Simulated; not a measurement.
# C (diamond structure), cut as [110] fin, 0.98 nm by 5.56 nm, 6 periods a cell, H-ended

Cell contents C1620H336 (1956 atoms). Periodic boundary conditions, with empty space along the open directions.

Method: PBE, support functions at accuracy medium on the grid of 420 eV (PAW).

Basis: localised support functions (accuracy medium) on a full density matrix. k-points: zone centre alone; occupations: fixed; spin polarisation not allowed. No spin-orbit coupling.

 The period along the axis is held at the bulk value.

* **electronic character**: not metallic
* **gap at the zone centre of the supercell (an upper bound where the edges lie off it)**: 2.55 eV
* **depth of the highest filled level under the vacuum level**: 3.74 eV
* **depth of the lowest empty level under the vacuum level**: 1.19 eV (so near the vacuum level it may be a loosely bound state that hangs on the width of the vacuum)
* **weight of the highest filled level on the ending and the atoms that carry it**: 0.07
* **weight of the lowest empty level on the ending and the atoms that carry it**: 0.96
* **number of neighbours within 1.845 Å (ending not counted)**: 3 for 336 atoms, 4 for 1284 atoms
* **mean C-C distance (least to greatest)**: 1.552 Å (1.521 to 1.622)
* **cost of relaxation and final run**: roughly 30 core-hours
